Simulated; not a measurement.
Structure of liquid or glassy (it is in mid-quench) Si18Na6Ca3O42 (periodic cell): The frame is taken from the quench, at a set temperature of 1232 K (mean kinetic temperature of the ramp that ends there 1373 K), run with the CHGNet potential and a short-range wall. O atoms were pushed apart under 1.9 Å during the dynamics, to hinder bonds among them. The volume is set by the preparation, not predicted. It is a model cell: composition and starting density were chosen by hand, and all elements were melted together. The stretch lasted under a few ps.

```xyz
69
Lattice="9.9639 0.0000 0.0000 0.0000 9.9639 0.0000 0.0000 0.0000 9.9639" Properties=species:S:1:pos:R:3 pbc="T T T"
Si     3.3953     8.1734     3.2600
Si     2.0114     5.4224     8.1799
Si     2.2822     8.7813     0.5986
Si     2.0071     1.6521     0.5094
Si     1.7040     3.2421     3.1021
Si     1.9684     6.2448     2.0105
Si     8.9323     5.6041     9.3951
Si     5.5831     2.9222     5.1575
Si     7.3728     0.8939     6.2368
Si     7.2963     0.3821     9.0018
Si     8.9071     6.3790     2.4444
Si     9.3261     1.3418     3.8501
Si     1.1355     9.3928     5.4872
Si     3.0167     8.1860     7.3460
Si     2.8484     3.4208     5.9834
Si     5.4570     8.3728     5.4012
Si     7.1811     5.6140     4.9575
Si     7.9626     9.2760     1.6796
Na     9.4388     3.1312     7.3569
Na     3.3173     0.9662     4.1753
Na     5.3239     3.6730     9.8133
Na     4.2442     1.1055     7.6324
Na     5.9188     7.4044     9.6285
Na     8.4791     1.9917     0.9616
Ca     4.9890     1.0513     1.7339
Ca     8.1587     8.3971     7.3403
Ca     0.2961     6.3900     5.5609
O      3.5797     6.6936     2.6318
O      0.8917     2.4621     9.6873
O      0.7665     0.6887     4.4999
O      8.9955     5.4024     1.1605
O      3.1201     8.5025     9.0525
O      6.7518     9.4702     5.6309
O      8.5537     0.3967     2.7595
O      3.5790     1.5116     9.9494
O      8.4027     5.3528     6.1268
O      7.7964     4.3094     9.2375
O      2.1181     6.9078     7.0154
O      6.4016     8.9516     1.7328
O      1.9752     8.2638     4.2294
O      8.3847     0.6697     7.6084
O      2.6094     3.7487     4.3464
O      6.6301     1.7055     9.6693
O      2.6107     1.8380     6.3588
O      1.7549     7.3957     0.9145
O      8.3950     9.7960     0.1702
O      8.1176     7.0909     9.0565
O      9.7960     8.4081     5.8209
O      3.3143     5.1970     9.0220
O      6.4275     4.2184     4.7910
O      4.4378     3.7592     6.0337
O      8.7542     8.0005     2.2490
O      1.9219     4.4201     6.7370
O      6.3292     9.4232     8.1289
O      7.6883     5.9663     3.4892
O      6.0572     1.7958     6.2905
O      4.6916     8.8069     4.1562
O      0.4435     5.4656     8.8638
O      2.4014     2.0650     2.1802
O      3.5222     9.2422     1.8198
O      8.2233     1.7146     5.0825
O      1.9726     4.6752     2.0860
O      0.4753     6.4243     2.9751
O      1.3454     0.0779     0.6848
O      6.1251     6.7300     5.3611
O      2.2431     9.5465     6.7482
O      0.0793     2.8275     3.3112
O      5.0668     2.0713     3.7880
O      4.4724     7.9288     6.7267
```

The numbers are results of PBE, scalar-relativistic without spin-orbit coupling (plane waves to 420 eV, PAW), not measurements. Sampling: the zone centre alone; Fermi-Dirac width 0.1 eV; no spin polarisation.

What static pressure (without the ions' kinetic part) does the frame have on this sampling and cutoff?

-1.71 GPa

Which atoms bear the largest forces, and how large is the r.m.s. force component?

Si7 (8.16 eV/Å along [-0.96, -0.16, 0.23]), Si16 (7.64 eV/Å along [0.53, -0.57, 0.63]), Si3 (6.93 eV/Å along [0.70, 0.60, -0.39]), O53 (4.91 eV/Å along [-0.56, 0.60, 0.58]), O58 (4.91 eV/Å along [0.87, 0.03, -0.49]), O65 (4.77 eV/Å along [-0.34, 0.94, 0.08]), Si15 (4.65 eV/Å along [0.35, -0.92, -0.20]), O57 (4.50 eV/Å along [-0.68, 0.13, -0.73]). The r.m.s. component is 1.70 eV/Å.
